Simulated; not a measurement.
A 32-atom cell of (Al,Ga)As started in the zinc blende structure, site fractions Al 0.250, Ga 0.750, short-range order -0.06 among the nearest mixed sites (0 is random, a negative value favours unlike neighbours), space group P1 at the end. The mixed sublattice has 16 sites.

The mixing enthalpy is taken against the end members in the zinc blende type, relaxed in the same cell and mesh.

Computed with PBE (plane waves to 420 eV, PAW). No spin–orbit coupling; PBE gaps are too small against experiment. Its k-point mesh 3×3×3, Fermi–Dirac width 0.01 eV.

```
cell      energy at zero smearing (eV)
--------  ----------------------------
AlAs                        -86313.852
GaAs                       -138237.745
AlGa3As4                   -125256.698
```

Task: Work out the mixing enthalpy per mixed site and the interaction parameter Ω of a regular solution.

Result: With x = 12/16 of the second end member, ΔH = [-125256.698 − 4/16 × (-86313.852) − 12/16 × (-138237.745)] / 16 = 4.6 meV against the separate end members. Ω = ΔH / x(1 − x) = 25 meV, which puts the top of the miscibility gap of this model at Ω / 2k = 140 K.
